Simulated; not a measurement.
A dielectric-response calculation of SnSeS (P3m1, 3 atoms in the cell) with the program.

Method of the run: LDA (PW92), default PAW files made with PBE (plane waves).

```xyz
3
Lattice="3.7790 0.0000 0.0000 -1.8895 3.2727 0.0000 0.0000 0.0000 6.3959" Properties=species:S:1:pos:R:3 pbc="T T T"
Sn     0.0000     2.1818     0.0489
Se     0.0000     0.0000     4.8462
S      1.8895     1.0909     1.5007
```

Reference input (self-consistent single point, DFT, LDA (PW92), plane waves, default PAW files made with PBE): basis.ecutwfc = 420 eV; kpoints.mp_grid.grid = 8 8 4; hamiltonian.xc = lda; hamiltonian.pseudopotentials = {kind: paw} (the program's default PAW files); scf.occupations.method = fixed. This run's input differs from it in these lines:

Input:
```diff
@@ -10,3 +10,3 @@
 basis:
-  ecutwfc: 420.0
+  ecutwfc: 545.0
 kpoints:
@@ -18,6 +18,3 @@
   occupations: { method: fixed }
-output:
-  forces: true
-  eigenvalues: true
-  stress: true
+dielectric: {}
```

Log, with long lists cut:

```
SCF iter   1: F=—  HF=-12133.313938 eV  |F-HF|=—  |Δ(HF+E_count)|=         —  Δρ=6.57e-3  dr2=3.87e-2  ethr=1.77e-3  ⟨swp⟩=5.0  Hψ=7046  notcnv=0  defer=145
all-band conjugate gradients solve this SCF's bands
preconditioner: auto → Resta (q_TF=auto, 2.393 Å⁻¹)
SCF iter   2: F=—  HF=-12133.302606 eV  |F-HF|=—  |Δ(HF+E_count)|=   1.13e-2  Δρ=2.82e-3  dr2=3.59e-3  ethr=1.08e-4  ⟨swp⟩=2.0  Hψ=2517  notcnv=0  defer=156
   [... lines left out ...]
SCF iter   7: F=—  HF=-12133.301449 eV  |F-HF|=—  |Δ(HF+E_count)|=   1.70e-6  Δρ=7.22e-6  dr2=8.63e-8  ethr=2.35e-9  ⟨swp⟩=2.0  Hψ=2256  notcnv=0
SCF iter   8: F=—  HF=-12133.301449 eV  |F-HF|=—  |Δ(HF+E_count)|=   2.19e-8  Δρ=2.12e-6  dr2=4.56e-9  ethr=2.40e-10  ⟨swp⟩=2.0  Hψ=2128  notcnv=0
SCF iter   9: F=—  HF=-12133.301449 eV  |F-HF|=—  |Δ(HF+E_count)|=   3.96e-9  Δρ=4.27e-7  dr2=1.97e-10  ethr=1.27e-11  ⟨swp⟩=2.0  Hψ=2050  notcnv=0
SCF iter  10: F=-12133.301449 eV  HF=-12133.301449 eV  |F-HF|=3.64e-12  |Δ(HF+E_count)|=  1.93e-10  Δρ=1.11e-7  dr2=1.23e-11  ethr=1.00e-12  ⟨swp⟩=3.8  Hψ=5112  notcnv=0
SCF 1 converged in 10 iterations: F = -12133.301449 eV  dr2 = 1.23e-11
DFPT response loops at Γ: preconditioner auto → Resta (q_TF=auto, 2.393 Å⁻¹)  ε∞=8.6 (no band partly filled) …
── the response to a field inside a basis, on 14×14×8 k-points: an SCF that follows is theirs, and a resumed run solves both again ──
Crystal: 3 atoms, lattice volume = 79.101 Å³
Bands: 19, of which v1, the nominal top of the filled ones, is band 18 counted from 1 (17 counted from 0)
k-points: 420 of 1568 (irreducible under 2 space group operations, time reversal used)
Initial density: handed on by an earlier stage of this run
   [... lines left out ...]
Free energy (F): -12133.301449 eV
Fermi energy:    5.977651 eV
   [... lines left out ...]
         0.00000   -0.00000   -0.65879
    site 2:
        -2.49727   -0.00000    0.00000
        -0.00000   -2.49727    0.00000
         0.00000    0.00000   -0.86279
  Z* charge neutrality: 9.980e-4 e pre-enforcement
  solved inside a basis spanned on kpoints, on 14×14×8 k-points, its susceptibility summed on 18×18×10 …
```

The run's two SCFs took 14 iterations in all, 10 of them in the first. 

Summary of the result:
- Free energy E − TS (on the zero of these files) = -12133.3014 eV
- Top of the valence band (on the code's own zero) = 5.98 eV
- Gap on the k-point mesh = 0.82 eV
- ε∞ with ions clamped, solved on 14×14×8 k-points with the susceptibility summed on 18×18×10 (xx, yy, zz) = 10.1, 10.1, 6.13
- Born charges from the same response run (mean of the diagonal, e) = Sn 3.84, Se -1.89, S -1.95

The starting cell comes from a database of computed structures (which also holds hypothetical and non-ambient phases and stackings), without a prior relaxation at this level. Its lattice was rescaled by up to half a per cent.

Cost on one core of a shared machine: roughly 5 min.
